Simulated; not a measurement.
ZnSe (F-43m): ε∞ = 7.507, static ε₀ = 10.11, effective LO energy 31.3 meV, hole mass 0.659 mₑ (band masses from PBEsol with spin-orbit coupling, rigid bands in cell and atoms relaxed with PBEsol; dielectric constants and zone-centre modes from the program with LDA on its own relaxed cell).

Q: Work out the Fröhlich coupling α = (1/ε∞ − 1/ε₀) √(m Ry/ħω_LO) and what it means for transport at 300 K.

A: 1/ε∞ − 1/ε₀ = 0.0343 and √(m × 13.606 eV/ħω) = 16.9, so α = 0.581; in weak coupling the polaron mass is about m(1 + α/6). By the iterated Boltzmann equation for weak coupling, the polar-phonon-limited mobility is 113 cm²/(V·s) at 300 K (230 at 200 K, 81 at 400 K).

Model: isotropic Fröhlich coupling of one parabolic band to one effective longitudinal optical (LO) phonon, from the dielectric constants and phonon modes at the zone centre, chosen so that α equals the sum over the polar modes. Acoustic, nonpolar, intervalley and impurity scattering are left out, and they lower the mobility further; with several valleys or bands the averaged mass is a rough stand-in. Semilocal functionals tend to overestimate ε∞, which makes α low and the mobility high.
